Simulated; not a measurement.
**Response to strain in GaN**

Base system: GaN in the zinc blende structure (space group F-43m, No. 216).

```
GaN
1.0
    0.00000     2.27425     2.27425
    2.27425     0.00000     2.27425
    2.27425     2.27425     0.00000
Ga N
1 1
Direct
  0.00000   0.00000   0.00000
  0.25000   0.25000   0.25000
```

Cartesian axes are those of the cell as printed.

Strains are applied to the cell and any free atomic positions relax.

The values are results of PBE (plane waves to 420 eV, PAW, spin-orbit coupling left out), not measurements.

Candidates:
(a) uniaxial strain ε_zz = −1.00 %
(b) uniaxial strain ε_zz = +2.00 %
(c) uniaxial strain ε_zz = −1.50 %

Notes on the quantities. energy relative to the base: free energy F.

### Question
Order them by energy relative to the base, lowest first.

### Answer
(a) uniaxial strain ε_zz = −1.00 % (+0.9 meV/atom), (c) uniaxial strain ε_zz = −1.50 % (+2.1 meV/atom), (b) uniaxial strain ε_zz = +2.00 % (+3.7 meV/atom)

Whether these cells are dynamically stable was not tested. This is not the structure that GaN has at room temperature and ambient pressure.

The program is an electronic-structure code.
